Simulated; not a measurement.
Data:

Host crystal: corundum, with a band gap (PBE, scalar-relativistic without spin-orbit coupling).

End structure of F on the 1x1 (0001) surface of corundum (cut with top plane Al), one in a 1x1 cell, started at the site 'top O':

```
CELL_PARAMETERS angstrom
      4.80875     0.00000     0.00000
     -2.40438     4.16450     0.00000
      0.00000     0.00000    27.50000
ATOMIC_POSITIONS crystal
  Al 0.66667 0.33333 0.37743
  O  0.65631 0.68187 0.38078
  O  0.31813 0.97443 0.38078
  O  0.02557 0.34369 0.38078
  Al 0.00000 0.00000 0.41229
  Al 0.33333 0.66667 0.42276
  O  0.31288 0.31024 0.45957
  O  0.99736 0.68712 0.45957
  O  0.68976 0.00264 0.45957
  Al 0.66672 0.33338 0.49219
  Al 0.00070 0.00024 0.50884
  O  0.97741 0.33559 0.53961
  O  0.66596 0.64180 0.53957
  O  0.35973 0.02450 0.53959
  Al 0.33505 0.66787 0.57681
  Al 0.66849 0.33546 0.58770
  O  0.65937 0.99029 0.61704
  O  0.33408 0.34548 0.61734
  O  0.01396 0.67013 0.61719
  Al 0.00239 0.00170 0.64573
  F  0.99825 0.00015 0.70566
```

Set-up: 21 atoms, 6.7 Å thick at the start under the adsorbate (thin: gaps and levels are the slab's own); mesh 4x4x1; 0.01 eV smearing; dipole correction on; single point; no symmetry held, on the structure that PBE left; spin-polarised, ending with about 1.0 μB a cell; orders that need a larger cell were not tried, no spin-orbit, no U, no dispersion correction. The program's check for a lower electronic state was not made. It is one chosen start, not shown to be the lowest state of the adsorbate.

A negative adsorption energy means that the adsorbate is more stable on the surface than in its reference.

Task: What is the computed highest filled level below the top vacuum level (HSE06, at the PBE geometry and the start's symmetry)?

Result: 10.76 eV

Task: Estimate the change of the step from the bottom to the top vacuum level, against the clean slab that HSE06, at the PBE geometry and the start's symmetry returns for this input.

Result: 3.54 eV

Task: What gap of the slab on its k-mesh does HSE06, at the PBE geometry and the start's symmetry give?

Result: 0.22 eV

Task: What adsorption energy against ½ F2(g) at the same level does HSE06, at the PBE geometry and the start's symmetry give?

Result: -1.56 eV
